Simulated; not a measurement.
Surface: beta-cristobalite SiO2(111) with single silanols, 2x2 cell, lowest Si atoms H-capped and held; cell 10.3 x 10.3 Å at 60°; in-plane lattice constant set by hand; about 7 Å thick over the host's atoms, 24 atoms held. Computed with PBE-D3(BJ) (plane waves to 420 eV, PAW). k mesh 1 x 1 x 1. The slab states were run without spin polarisation. No spin-orbit coupling. A thicker slab, a larger cell or a denser mesh can move such energies by a tenth of an eV or more. No zero-point or entropy terms are included. Each state was relaxed from one prepared geometry.

End state of this step: SnMe4 exchanges a ligand with a surface O-H group and alkane forms. Atoms near the product:

| atom | x (Å) | y (Å) | z (Å) |
|---|---|---|---|
| Si(4) | 2.260 | 4.592 | 7.620 |
| Si(8) | -0.067 | 9.047 | 7.611 |
| O(27) | 3.369 | 5.684 | 7.140 |
| O(34) | 1.434 | 9.663 | 7.500 |
| O(48) | 5.008 | 8.709 | 9.231 |
| H(49) | 4.129 | 8.470 | 9.565 |
| H(51) | 3.467 | 8.032 | 11.509 |
| O(52) | 2.467 | 4.245 | 9.217 |
| H(53) | 3.376 | 4.026 | 9.466 |
| O(54) | -0.344 | 8.771 | 9.213 |
| H(55) | -1.273 | 8.870 | 9.469 |
| Sn(a0) | -2.392 | 4.652 | 11.017 |
| C(a1) | 2.507 | 7.770 | 11.048 |
| H(a2) | 2.174 | 8.555 | 10.357 |
| H(a3) | 2.585 | 6.813 | 10.520 |
| H(a4) | 1.750 | 7.678 | 11.834 |
| C(a5) | -4.092 | 5.930 | 11.385 |
| H(a6) | -5.007 | 5.327 | 11.386 |
| H(a7) | -3.995 | 6.427 | 12.358 |
| H(a8) | -4.164 | 6.690 | 10.598 |
| C(a9) | -0.473 | 5.613 | 10.991 |
| H(a10) | -0.185 | 5.886 | 12.014 |
| H(a11) | 0.271 | 4.921 | 10.580 |
| H(a12) | -0.499 | 6.517 | 10.373 |
| C(a13) | -2.428 | 2.785 | 12.088 |
| H(a14) | -2.346 | 2.943 | 13.170 |
| H(a15) | -3.366 | 2.263 | 11.865 |
| H(a16) | -1.588 | 2.170 | 11.746 |

Problem. What energy does it take to move CH4 into the gas, one a cell, with the surface relaxed behind it, and what are its closest contacts before it leaves?

Solution. 0.23 eV. Its closest contacts to the rest of the cell: H(51)...H(49) 2.10 Å, H(a2)...H(49) 2.11 Å, C(a1)...H(49) 2.31 Å.

Here SnMe4 is tetramethyltin. The cristobalite slab is an idealised model of a hydroxylated silica surface, not a relaxed bulk phase.
